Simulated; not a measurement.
## Thickness series in LiF

Start from LiF in the rock salt structure (space group Fm-3m, No. 225).

```yaml
crystal:
  lattice:
    - [0.00000, 2.03393, 2.03393]
    - [2.03393, 0.00000, 2.03393]
    - [2.03393, 2.03393, 0.00000]
  atoms:
    - { symbol: F, position: [0.00000, 0.00000, 0.00000] }
    - { symbol: Li, position: [0.50000, 0.50000, 0.50000] }
```

Cartesian axes are those of the cell as printed.

Free-standing slabs (2 atom(s) a layer) normal to the z axis with 15 Å of vacuum; in-plane cell held at bulk.

Levels (PAW): PBE (420 eV, no spin-orbit coupling); r2SCAN (500 eV, no spin-orbit coupling).

The base cell above is that of PBE; each level relaxes its own structures.

| case | shift of the gap caused by the change, PBE | shift of the gap caused by the change, r2SCAN |
|---|---|---|
| 1 layer | -2.73 eV | -3.31 eV |
| 2 layers | -2.05 eV | -2.66 eV |
| 3 layers | -2.03 eV | -2.64 eV |
| 4 layers | -2.00 eV | -2.61 eV |
| 5 layers | -2.00 eV | -2.61 eV |
| 6 layers | -1.99 eV | -2.61 eV |
| 7 layers | -1.99 eV | -2.61 eV |

PBE lies above r2SCAN in every row, by about 0.6 eV. Near ties aside, they put the cases in the same order.

The shift does not fade as the slab thickens. LiF has a negative electron affinity, so the lowest empty level of a slab is a free-electron-like state lying mostly in the vacuum outside the surface. The slab gaps are thus measured to that state, not to the conduction band of the film's interior, and do not tend to the bulk gap.

No phonon test of stability was made.
